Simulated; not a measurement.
Start from MgTe in the wurtzite structure (space group P6_3mc, No. 186; a = 4.5763 Å, c = 7.4567 Å).

Computed with r2SCAN, PAW, 500 eV (no SOC).

Carriers are added at fixed cell with a uniform background; the Fermi–Dirac width is that of 300 K.

One change was made to it. Results:

```tsv
quantity	base	after
gap between the host's bands	3.16 eV	3.09 eV
Fermi level relative to the doped band's edge (positive inside the band; to 0.05 eV)	–	+0.70 eV
gap character	direct at Γ	direct at Γ
```

Question: Which change produced these results?
(A) holes 1.0×10^21 cm⁻³
(B) electrons 1.0×10^21 cm⁻³
(C) holes 3.0×10^21 cm⁻³
(D) electrons 3.0×10^21 cm⁻³
(E) holes 5.0×10^21 cm⁻³

Answer: D, electrons 3.0×10^21 cm⁻³. For comparison, the gap between the host's bands in the other runs: holes 5.0×10^21 cm⁻³ gives 3.36 eV; electrons 1.0×10^21 cm⁻³ gives 3.14 eV; holes 1.0×10^21 cm⁻³ gives 3.20 eV; holes 3.0×10^21 cm⁻³ gives 3.28 eV.

Carriers are added with a uniform compensating background; total energy and stress of such cells depend on the potential's zero and are not compared; many-body gap narrowing is missing at this level. With Te present, leaving out spin-orbit coupling can change the band edges. No phonon test of stability was made.
